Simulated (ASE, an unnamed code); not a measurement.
A thermal frame of CdGeAs2, cell Cd16Ge16As32, first heated far above this temperature, then brought to it [in the CHGNet run: it was liquid; mean temperature 1047 K (target 1020 K); density 4.74 g/cm³, volume +18 % from the start crystal's], from MD with the machine-learned potential CHGNet 0.3.0 in ASE at 1020 K. Method: PBE (plane waves, PAW; the unnamed code).

plane-wave cutoff: 420 eV
k-points: one point, (1/4, 1/4, 1/4)
Fermi-Dirac width: 0.088 eV
spin: not polarised; no spin-orbit coupling

A check of the k-sampling: on the last frame of the same run a denser mesh moved the PBE forces by 0.061 eV/Å rms, the static pressure by -0.02 GPa and the free energy by -3 meV/atom. CHGNet's forces on these frames are only 0.74 times the DFT ones, so the liquid's structure may differ from that of DFT's own dynamics at this temperature.

```
CELL_PARAMETERS angstrom
     12.56940     0.00000     0.00000
      0.00000    12.56940     0.00000
      0.00000     0.00000    11.87110
ATOMIC_POSITIONS crystal
  Cd 0.70125 0.88785 0.26396
  Cd 0.17628 0.66361 0.03655
  Ge 0.87191 0.98289 0.72391
  Ge 0.20347 0.09771 0.31960
  As 0.02583 0.07155 0.18521
  As 0.92011 0.47099 0.59542
  As 0.23160 0.37050 0.10641
  As 0.61700 0.88720 0.06075
  Cd 0.89614 0.62351 0.44478
  Cd 0.34554 0.83305 0.85976
  Ge 0.49772 0.19093 0.99016
  Ge 0.07533 0.98686 0.79513
  As 0.77282 0.10141 0.33504
  As 0.61018 0.81425 0.45134
  As 0.43407 0.40438 0.76686
  As 0.89932 0.30322 0.04724
  Cd 0.02983 0.28644 0.76974
  Cd 0.70158 0.56850 0.70322
  Ge 0.34530 0.46929 0.94924
  Ge 0.24312 0.16402 0.12348
  As 0.98475 0.62201 0.91349
  As 0.44260 0.92312 0.44651
  As 0.18197 0.15360 0.77093
  As 0.74680 0.39089 0.58535
  Cd 0.42647 0.20134 0.65556
  Cd 0.24190 0.87106 0.49265
  Ge 0.07109 0.46921 0.27720
  Ge 0.42642 0.81173 0.62434
  As 0.99994 0.41359 0.92982
  As 0.35150 0.06915 0.86176
  As 0.67118 0.90503 0.83831
  As 0.83250 0.81753 0.82035
  Cd 0.21342 0.87913 0.22286
  Cd 0.67249 0.63354 0.29016
  Ge 0.99985 0.14487 0.96885
  Ge 0.96748 0.25295 0.23209
  As 0.72912 0.63724 0.07674
  As 0.49570 0.17582 0.18403
  As 0.64946 0.13069 0.77421
  As 0.09104 0.66318 0.32357
  Cd 0.68996 0.29813 0.33132
  Cd 0.38536 0.60639 0.26709
  Ge 0.96810 0.92245 0.95866
  Ge 0.60598 0.30839 0.83139
  As 0.10870 0.55414 0.59653
  As 0.67352 0.07453 0.15943
  As 0.18797 0.81826 0.72720
  As 0.22595 0.65685 0.46069
  Cd 0.24014 0.56808 0.77271
  Cd 0.40883 0.27361 0.39348
  Ge 0.54809 0.70116 0.98266
  Ge 0.64750 0.46133 0.11049
  As 0.28405 0.41149 0.29409
  As 0.72581 0.43718 0.90602
  As 0.21240 0.16119 0.52113
  As 0.99064 0.75321 0.07946
  Cd 0.93822 0.88923 0.28216
  Cd 0.24370 0.37958 0.59230
  Ge 0.60856 0.07838 0.55319
  Ge 0.45464 0.98609 0.10880
  As 0.27952 0.95379 0.01974
  As 0.61976 0.81255 0.65048
  As 0.80838 0.19253 0.67535
  As 0.45714 0.55499 0.07636
```

Problem. Give the forces on atoms 2, 4, 5, 6, 8, 9, 19, 23, 27, 35, 39, 51, 58, 59, 61, 64 (eV/Å), the static pressure (no kinetic part).

Solution. 
```tsv
atom	Fx Fy Fz
Cd2	0.769 -0.190 -0.059
Ge4	-0.260 -0.336 0.230
As5	0.680 -0.037 -0.153
As6	-0.142 -0.064 0.461
As8	-0.087 -0.362 -0.508
Cd9	-0.157 0.117 -0.534
Ge19	-1.239 -0.539 -0.836
As23	0.727 -0.908 -0.032
Ge27	0.754 -0.896 -0.320
Ge35	0.201 -0.528 0.405
As39	0.008 -0.940 -0.474
Ge51	0.680 0.507 -0.506
Cd58	-0.223 -0.296 -0.157
Ge59	-0.122 0.126 -0.137
As61	-0.290 0.656 0.366
As64	1.417 -0.041 0.275
```
* **static pressure (no kinetic part)**: -0.11 GPa
